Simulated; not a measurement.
Start from SiO₂ (space group P3_221, No. 154; a = 4.949 Å, c = 5.442 Å).

Level of theory: DFT with PBEsol, PAW potentials and a 420 eV plane-wave cutoff, no spin-orbit coupling.

Before the change:

- Band gap = 5.72 eV
- Lattice parameter a = 4.949 Å
- Width of the top valence band = 0.57 eV
- Gap character = indirect, K → Γ

The change: every Si is replaced by Te, then cell and atoms are relaxed.

Q: Predict the new band gap.

A: The band gap decreases by 4.27 eV (5.72 eV → 1.45 eV).

Q: What happens to the lattice parameter a?

A: The lattice parameter a increases by 0.7023 Å, from 4.949 Å to 5.652 Å.

Q: What does the calculation give for the width of the top valence band after the change?

A: The width of the top valence band increases by 1.24 eV to 1.81 eV.

Q: Predict the new gap character.

A: The gap character goes from indirect, K → Γ to indirect, A → k = (0, 0.143, -1/3) in the run's primitive reciprocal basis.

With Te present, leaving out spin-orbit coupling can change the band edges. No phonon test of stability was made. As relaxed here, TeO2 is a hypothetical phase, not in the database extracts checked.
